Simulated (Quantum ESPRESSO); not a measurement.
A user runs Quantum ESPRESSO on CuInS2 (I-42d, 8 atoms in the cell) and asks whether the run is sound. The aim is a self-consistent single point with DFT, PBE, plane waves, PSlibrary PAW (PBE) pseudopotentials.

Cell that was meant: a = 6.6601 Å, b = 6.6601 Å, c = 6.6601 Å, α = 132.09°, β = 132.09°, γ = 70.09°.

Part of the input:

```fortran
K_POINTS automatic
4 4 4  0 0 0
CELL_PARAMETERS bohr
  -2.70424722     2.70424722     5.45258741
   2.70424722    -2.70424722     5.45258741
   2.70424722     2.70424722    -5.45258741
```

Output (repeated stretches shortened):

```
     file In.pbe-dn-kjpaw_psl.1.0.0.UPF: wavefunction(s)  5S 5P 4D renormalized
   [... lines left out ...]
        k(    1) = (   0.0000000   0.0000000   0.0000000), wk =   0.0312500
        k(    2) = (   0.3078526   0.3078526   0.0000000), wk =   0.1250000
        k(    3) = (  -0.6157052  -0.6157052   0.0000000), wk =   0.0625000
   [... 10 lines left out ...]

     Dense  grid:    13931 G-vectors     FFT dimensions: (  40,  40,  40)

     Smooth grid:     7593 G-vectors     FFT dimensions: (  32,  32,  30)

     Initial potential from superposition of free atoms

     starting charge      71.9922, renormalised to      72.0000
     Self-consistent Calculation

     iteration #  1     ecut=    50.00 Ry     beta= 0.40

     total energy              =   -1451.40779408 Ry
     estimated scf accuracy    <       2.16897051 Ry

     iteration #  2     ecut=    50.00 Ry     beta= 0.40

     total energy              =   -1451.35995311 Ry
     estimated scf accuracy    <       0.44620989 Ry

     iteration #  3     ecut=    50.00 Ry     beta= 0.40

     total energy              =   -1451.48833777 Ry
     estimated scf accuracy    <       0.05649161 Ry

   [... 8 blocks of this kind left out ...]

     iteration # 12     ecut=    50.00 Ry     beta= 0.40

     total energy              =   -1451.52374539 Ry
     estimated scf accuracy    <          6.3E-10 Ry

     iteration # 13     ecut=    50.00 Ry     beta= 0.40
     End of self-consistent calculation

     the Fermi energy is    78.9103 ev

!    total energy              =   -1451.52374539 Ry
     estimated scf accuracy    <          2.2E-11 Ry
     smearing contrib. (-TS)   =      -0.00001063 Ry
     internal energy E=F+TS    =   -1451.52373477 Ry

     convergence has been achieved in  13 iterations

     Forces acting on atoms (cartesian axes, Ry/au):

     atom    1 type  1   force =     0.00000000    0.00000000    0.00000000
     atom    2 type  1   force =    -0.00000000   -0.00000000    0.00000000
     atom    3 type  2   force =     0.00000000    0.00000000   -0.00000000
     atom    4 type  2   force =     0.00000000    0.00000000    0.00000000
   [... lines left out ...]

     Total force =     5.382008     Total SCF correction =     0.000002

          total   stress  (Ry/bohr**3)                   (kbar)     P=   100157.90
   0.67948514   0.00000000  -0.00000000        99955.71        0.00       -0.00
   0.00000000   0.67948514  -0.00000000            0.00    99955.71       -0.00
  -0.00000000  -0.00000000   0.68360834           -0.00       -0.00   100562.26

   JOB DONE.
```

Q: Is anything amiss in this input, and did it matter?

A: The run is not sound. The fault is this: cell lengths typed in angstrom where bohr is read. Bohr and ångström differ by a factor of 1.89; the cell that the program reads is then far too large or far too small. To fix it, give the lengths in the unit that the key or card expects. The run converged in 13 iterations without an error; against the sound input the free energy goes up by 105 eV/atom, the pressure goes from 7.67 to 10020 GPa, the largest force goes from 0.869 to 69.19 eV/Å and no clean gap remains on the mesh (levels overlap or are partly filled), against 0.38 eV before.

The sound input it was made from differs as follows (other fixes are possible):
```diff
-  -2.70424722     2.70424722     5.45258741
-   2.70424722    -2.70424722     5.45258741
-   2.70424722     2.70424722    -5.45258741
+  -5.11028809     5.11028809    10.30389610
+   5.11028809    -5.11028809    10.30389610
+   5.11028809     5.11028809   -10.30389610
```

With that input, the run converged in 14 iterations: free energy E − TS -20587.3876 eV; top of the valence band (on the code's own zero) 8.36 eV; gap on the k-point mesh 0.38 eV; pressure 7.67 GPa; largest force (vector length) 0.869 eV/Å (DFT, PBE, plane waves, PSlibrary PAW (PBE) pseudopotentials).

On the sound input: the starting cell has typed, rounded lattice constants, without a prior relaxation at this level. Its lattice was rescaled by a random factor within 2.5 % of one. With a pressure of about 8 GPa the cell is away from its equilibrium volume at this level.
